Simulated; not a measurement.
Band offsets of AlAs less GaAs at a (0001) junction, both in the wurtzite type (GaAs and AlAs held in this type, which need not be the stable form) on the lattice of GaAs strained by -1 %, plain interfaces, from a 6/6 superlattice relaxed at PBE. Every level ran on that geometry; hybrids on coarser meshes.

Levels used, each named beside its values: PBE (plane waves to 420 eV, PAW); HSE06 (plane waves to 420 eV, PAW); HSE06 with spin-orbit coupling (plane waves to 420 eV, PAW). Geometries and values that name no level are of the first. Values not marked SOC have no spin–orbit coupling; PBE gaps are too small against experiment. Its k-point mesh 9×9×1, Fermi–Dirac width 0.01 eV. HSE06 ran on meshes of its own (6×6×3, 6×6×1); its edges and gaps are taken over the mesh and over extra points off it, mostly where PBE has its edges.

```csv
level,valence offset (eV),conduction offset (eV),alignment
PBE,-0.44,–,–
"HSE06 edges, PBE line-up",?,?,?
HSE06,?,?,–
HSE06+SOC,?,?,?
```

Question: Some entries are withheld; supply them.

Answer: 
- HSE06 edges, PBE line-up, valence offset (eV): -0.48
- HSE06 edges, PBE line-up, conduction offset (eV): +0.75
- HSE06 edges, PBE line-up, alignment: type I
- HSE06, valence offset (eV): -0.48
- HSE06, conduction offset (eV): +0.74
- HSE06+SOC, valence offset (eV): -0.50
- HSE06+SOC, conduction offset (eV): +0.74
- HSE06+SOC, alignment: type I

Against the last row, PBE's valence offset differs by +0.06 eV (PBE less that row).
